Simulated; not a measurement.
The reference is BaF2 in the fluorite structure (space group Fm-3m, No. 225; a = 6.137 Å).

Levels (PAW): PBEsol (420 eV, no spin-orbit coupling); r2SCAN (500 eV, spin-orbit coupling left out).

Its gap is 6.83 eV with PBEsol and 7.53 eV with r2SCAN.

It is then changed as follows: Ca replaces 50.0 % of the Ba, ordered in a cell of 6 atoms (starting symmetry P4/mmm) and fully relaxed.

With PBEsol the gap becomes 6.23 eV.

Problem. If the r2SCAN correction stayed the same, what would the r2SCAN gap be, and what does the r2SCAN run give?

Solution. A rigid correction of +0.70 eV gives 6.93 eV. The r2SCAN run gives 6.87 eV, so the correction itself changes by -0.06 eV.

Single points use the geometry relaxed with PBEsol. These are small ordered cells, not random alloys; other orderings at the same x differ. No phonon test of stability was made.
